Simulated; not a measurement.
# Migration barriers: interstitial K in rutile TiO2, charge state +1

System: interstitial K in rutile TiO2 (charge state +1). Computed with PBE, PAW (plane waves to 420 eV).

72-site cell at the relaxed PBE lattice, one k-point at (0.250, 0.250, 0.250), smearing 0.01 eV, spin-restricted, no finite-size correction. Static, classical nuclei. The charge state is imposed; whether it is stable for some Fermi level was not computed. Sites that were not tried may lie lower.

Barriers: single points on a 2×2×2 k-point mesh shifted by half a step at the bands' geometries. Hop lengths and neighbours are those of the atom that moves the farthest: K in the first row, Ti in the second. In the lowest site run, K has pushed this Ti far off its lattice site; the second route brings it most of the way back.

```tsv
Route	Start site over the lowest site run (eV)	Hop (Å)	Forward barrier (eV)	Backward barrier (eV)	Neighbours at the start	Neighbours at the saddle	Saddle order	Forward, on the band's own sampling (eV)
several atoms move together, K the farthest	1.12	1.44	0.24	0.24	4 O at 2.24, 2 O at 2.68, O at 2.70, O at 2.71; Ti at 2.81, 3 Ti at 2.82 Å	2 O at 2.22, 4 O at 2.36; 2 Ti at 2.74 Å	inconclusive, on a symmetry element	0.25
several atoms move together, Ti the farthest	0.00	1.65	1.46	0.34	O at 1.83, O at 1.84, O at 1.88, O at 1.90, O at 2.18, O at 2.36 Å	O at 1.78, 2 O at 1.83, O at 2.10, O at 2.24 Å	inconclusive	1.47
```

Paths come from nudged elastic bands with a climbing image. Of the routes that converged and passed our checks, the lowest saddle point lies 1.37 eV above the lowest of the sites run (several atoms move together, K the farthest); other sites, such as split forms, and other routes may lie lower. This saddle joins two equivalent higher sites, so it isn't the barrier for leaving the lowest site: of the routes shown, only the other one does that, at 1.46 eV. A band can be held on a symmetry element, so unchecked saddle points there may be too high.
